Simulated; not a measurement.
Base system: SiC in the zinc blende structure (space group F-43m, No. 216; a = 4.357 Å). Axes: x, y, z lie along the cube axes.

Calculations: PBEsol/PAW, no spin-orbit coupling.

Before the change:

| Quantity | Result |
|---|---|
| Pressure | -0.01 GPa |
| Valence-band top at Γ | 0.00, 0.00, 0.00 eV |
| Band gap | 1.24 eV |
| Electron mass | 0.62 mₑ along k, 0.22 mₑ across (at X) |

The change: uniaxial strain ε_zz = −1.50 %, all other strain components held at zero, atoms relaxed at fixed cell.

**Question.** Predict the new pressure.

**Answer.** The pressure (mean of the normal stresses, compression positive) grows by 3.43 GPa, from -0.01 GPa to 3.42 GPa.

**Question.** Predict the new valence-band top at Γ.

**Answer.** The valence-band top at Γ (three highest levels, from the VBM) becomes 0.00, -0.10, -0.10 eV (base: 0.00, 0.00, 0.00 eV).

**Question.** What does the calculation give for the band gap after the change?

**Answer.** The band gap decreases by 0.17 eV to 1.07 eV.

**Question.** What does the calculation give for the energy relative to the base after the change?

**Answer.** The energy grows by 2.8 meV/atom.

**Question.** What happens to the electron mass?

**Answer.** The electron mass goes from 0.62 mₑ along k, 0.22 mₑ across (at X) to 0.65 mₑ along k, 0.23 mₑ across (at X).

Masses are band curvatures over ±0.01 Å⁻¹ around the edge. Along k means along the line from Γ to the band edge. No phonon test of stability was made.
